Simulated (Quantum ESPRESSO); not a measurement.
**Input and output of a self-consistent single point for CsAuI4O12 (C2, 18 atoms in the cell) (Quantum ESPRESSO)**

Method of the run: LDA (PZ), GBRV 1.5 ultrasoft (LDA) pseudopotentials (plane waves; Quantum ESPRESSO).

Input:

```fortran
&CONTROL
  calculation = 'scf',
  prefix = 'CsAu(IO3)4',
  outdir = './work',
  pseudo_dir = './',
  tprnfor = .true.,
  tstress = .true.,
/
&SYSTEM
  ibrav = 0,
  nat = 18,
  ntyp = 4,
  ecutwfc = 40,
  ecutrho = 320,
  occupations = 'smearing',
  smearing = 'fd',
  degauss = 0.0073499,
/
&ELECTRONS
  conv_thr = 1e-10,
/
ATOMIC_SPECIES
Cs   132.9055  cs_lda_v1.uspp.F.UPF
Au   196.9666  au_lda_v1.uspp.F.UPF
I    126.9045  i_lda_v1.uspp.F.UPF
O     15.9990  o_lda_v1.2.uspp.F.UPF
ATOMIC_POSITIONS {angstrom}
Cs    6.92828700    2.54263702    0.00000000
Au    5.54367950    1.56290945    4.03491250
I     3.99667451    0.16173263    1.36597928
I     7.09068449    0.16173263    6.70384572
I     8.09610430   -0.12153839    2.81895127
I     2.99125470   -0.12153839    5.25087373
O     4.82265890    1.67522846    2.19499240
O     6.26470010    1.67522846    5.87483260
O     2.29065257    0.63523764    1.68336550
O     8.79670643    0.63523764    6.38645951
O     1.46111935    0.81512794    7.77124148
O     9.62623965    0.81512794    0.29858353
O     6.80622051   -0.49020108    1.63575353
O     4.28113848   -0.49020108    6.43407147
O     7.52273188   -1.08496340    4.25199079
O     3.56462712   -1.08496340    3.81783421
O     7.42384336    1.57404016    3.36915194
O     3.66351564    1.57404016    4.70067306
K_POINTS {automatic}
5 5 3  0 0 0
CELL_PARAMETERS {angstrom}
   6.92828700    -2.81078600     0.00000000
   6.92828700     2.81078600     0.00000000
  -2.76921500     0.00000000     8.06982500
```

Log, with long lists cut:

```
     Message from routine setup:
     using ibrav=0 with symmetry is DISCOURAGED, use correct ibrav instead
     G-vector sticks info
     --------------------
     sticks:   dense  smooth     PW     G-vecs:    dense   smooth      PW
     Sum        3549    1777    519               205069    72553   11379

     bravais-lattice index     =            0
     lattice parameter (alat)  =      14.1290  a.u.
     unit-cell volume          =    2121.0181 (a.u.)^3
     number of atoms/cell      =           18
     number of atomic types    =            4
     number of electrons       =       120.00
     number of Kohn-Sham states=           72
     kinetic-energy cutoff     =      40.0000  Ry
     charge density cutoff     =     320.0000  Ry
     scf convergence threshold =      1.0E-10
     mixing beta               =       0.7000
     number of iterations used =            8  plain     mixing
     Exchange-correlation= SLA  PZ   NOGX NOGC
                           (   1   1   0   0   0   0   0)

     crystal axes: (cart. coord. in units of alat)
               a(1) = (   0.926645  -0.375937   0.000000 )
               a(2) = (   0.926645   0.375937   0.000000 )
               a(3) = (  -0.370377   0.000000   1.079324 )

     reciprocal axes: (cart. coord. in units 2 pi/alat)
               b(1) = (  0.539581 -1.330009  0.185161 )
               b(2) = (  0.539581  1.330009  0.185161 )
               b(3) = ( -0.000000  0.000000  0.926506 )

     ./cs_lda_v1.uspp.F.UPF
     Pseudo is Ultrasoft + core correction, Zval =  9.0
     Using radial grid of  905 points,  6 beta functions with:
     Q(r) pseudized with  6 coefficients,  rinner =    1.500   1.500   1.500
                                                       1.500   1.500

     ./au_lda_v1.uspp.F.UPF
     Pseudo is Ultrasoft + core correction, Zval = 11.0
     Using radial grid of  985 points,  7 beta functions with:
   [... lines left out ...]
        11        O      tau(  11) = (   0.1954219   0.1090218   1.0393887  )
        12        O      tau(  12) = (   1.2874911   0.1090218   0.0399350  )
        13        O      tau(  13) = (   0.9103190  -0.0655635   0.2187789  )
        14        O      tau(  14) = (   0.5725941  -0.0655635   0.8605447  )
        15        O      tau(  15) = (   1.0061510  -0.1451118   0.5686956  )
        16        O      tau(  16) = (   0.4767621  -0.1451118   0.5106280  )
        17        O      tau(  17) = (   0.9929248   0.2105249   0.4506176  )
        18        O      tau(  18) = (   0.4899882   0.2105249   0.6287060  )

     number of k points=    24  Fermi-Dirac smearing, width (Ry)=  0.0073
                       cart. coord. in units 2pi/alat
        k(    1) = (   0.0000000   0.0000000   0.0000000), wk =   0.0266667
        k(    2) = (   0.0000000   0.0000000   0.3088354), wk =   0.0533333
        k(    3) = (   0.1079162   0.2660018   0.0370322), wk =   0.1066667
   [... 21 lines left out ...]

     Dense  grid:   205069 G-vectors     FFT dimensions: (  81,  81,  96)

     Smooth grid:    72553 G-vectors     FFT dimensions: (  60,  60,  72)

     Initial potential from superposition of free atoms

     starting charge     119.9677, renormalised to     120.0000
     Self-consistent Calculation

     iteration #  1     ecut=    40.00 Ry     beta= 0.70
     Davidson diagonalization with overlap
     ethr =  1.00E-02,  avg # of iterations =  2.0

     total energy              =    -819.05127954 Ry
     estimated scf accuracy    <       7.37614899 Ry

     iteration #  2     ecut=    40.00 Ry     beta= 0.70
     Davidson diagonalization with overlap
     ethr =  6.15E-03,  avg # of iterations =  3.0

     total energy              =    -819.65097079 Ry
     estimated scf accuracy    <      17.42379406 Ry

     iteration #  3     ecut=    40.00 Ry     beta= 0.70
     Davidson diagonalization with overlap
     ethr =  6.15E-03,  avg # of iterations =  2.0

     total energy              =    -822.66395717 Ry
     estimated scf accuracy    <       2.61879816 Ry

   [... 11 blocks of this kind left out ...]

     iteration # 15     ecut=    40.00 Ry     beta= 0.70
     Davidson diagonalization with overlap
     ethr =  1.14E-11,  avg # of iterations =  2.0

     total energy              =    -822.96858950 Ry
     estimated scf accuracy    <          1.2E-09 Ry

     iteration # 16     ecut=    40.00 Ry     beta= 0.70
     Davidson diagonalization with overlap
     ethr =  1.02E-12,  avg # of iterations =  2.5
     End of self-consistent calculation

          k = 0.0000 0.0000 0.0000 (  9067 PWs)   bands (ev):

   -16.2734 -15.8346 -15.7453 -15.6635 -14.3843 -13.7433 -13.3414 -13.3339
   -13.2403 -13.1620 -13.1279 -12.7882 -12.7683  -7.2579  -7.2260  -6.7420
    -6.3064  -3.1943  -2.3882  -2.2385  -2.0364  -1.8995  -1.5935  -1.5934
    -1.4939  -1.4040  -1.3066  -1.0102  -0.7618  -0.7285  -0.4478  -0.3840
    -0.3485   0.3262   0.4314   0.5349   0.8773   1.3147   1.4347   1.6321
     1.8452   2.0307   2.1140   2.1203   2.2799   2.4653   2.4795   2.5646
     2.6662   2.7794   2.8141   2.9480   2.9642   3.1231   3.1624   3.2301
     3.3659   3.4751   3.5267   3.6703   6.1396   7.4102   7.5435   7.8586
     7.9893   8.3440   8.4186   8.8129   8.9190   9.1801   9.7390   9.7994

          k = 0.0000 0.0000 0.3088 (  9073 PWs)   bands (ev):

   -16.1952 -15.9897 -15.6859 -15.6679 -14.3765 -13.6724 -13.3918 -13.3192
   -13.2267 -13.1786 -13.1104 -12.8047 -12.7865  -7.4702  -7.0056  -6.6608
    -6.3887  -3.3098  -2.4847  -2.1793  -2.0593  -1.7875  -1.7194  -1.5714
    -1.5264  -1.2435  -1.0866  -1.0006  -0.7903  -0.6881  -0.5462  -0.3343
    -0.1446   0.1852   0.3715   0.5678   0.8321   1.1769   1.4115   1.4558
     1.8806   1.9958   2.0676   2.1697   2.3598   2.4227   2.4506   2.5633
     2.6849   2.8608   2.8762   2.9249   2.9872   3.0671   3.1766   3.2539
     3.3226   3.4298   3.5251   3.7385   6.1992   7.2196   7.5454   8.0742
     8.1384   8.2788   8.5690   8.7414   8.8901   9.1842   9.5928   9.8547

   [... 22 blocks of this kind left out ...]

     the Fermi energy is     4.8747 ev

!    total energy              =    -822.96858950 Ry
     estimated scf accuracy    <          9.5E-11 Ry
     smearing contrib. (-TS)   =      -0.00000392 Ry
     internal energy E=F+TS    =    -822.96858558 Ry

     The total energy is F=E-TS. E is the sum of the following terms:
     one-electron contribution =    -225.98552210 Ry
     hartree contribution      =     183.56363410 Ry
     xc contribution           =    -367.85683161 Ry
     ewald contribution        =    -412.68986598 Ry

     convergence has been achieved in  16 iterations

   [... lines left out ...]
     atom    6 type  3   force =    -0.00772647   -0.01336393   -0.01617544
     atom    7 type  4   force =     0.00008945   -0.00313171   -0.00076377
     atom    8 type  4   force =    -0.00008945   -0.00313171    0.00076377
     atom    9 type  4   force =    -0.00936158    0.00954681    0.00048635
     atom   10 type  4   force =     0.00936158    0.00954681   -0.00048635
     atom   11 type  4   force =    -0.00025030    0.01291071   -0.01081118
     atom   12 type  4   force =     0.00025030    0.01291071    0.01081118
     atom   13 type  4   force =    -0.01052042   -0.00420278   -0.01141682
     atom   14 type  4   force =     0.01052042   -0.00420278    0.01141682
     atom   15 type  4   force =     0.00829531    0.00886109   -0.00314021
     atom   16 type  4   force =    -0.00829531    0.00886109    0.00314021
     atom   17 type  4   force =    -0.00393977    0.00806579    0.00330288
     atom   18 type  4   force =     0.00393977    0.00806579   -0.00330288

     Total force =     0.066590     Total SCF correction =     0.000022

          total   stress  (Ry/bohr**3)                   (kbar)     P=      -25.90
  -0.00018196   0.00000000   0.00001845          -26.77        0.00        2.71
   0.00000000  -0.00014689  -0.00000000            0.00      -21.61       -0.00
   0.00001845   0.00000000  -0.00019932            2.71        0.00      -29.32

   JOB DONE.
```

The run converged in 16 iterations.

The starting cell comes from a database of published, mostly measured structures (it also holds non-ambient and calculated ones), without a prior relaxation at this level. Its lattice was rescaled by a random factor within 2.5 % of one.

Cost on one core of a shared machine: roughly 20 min.
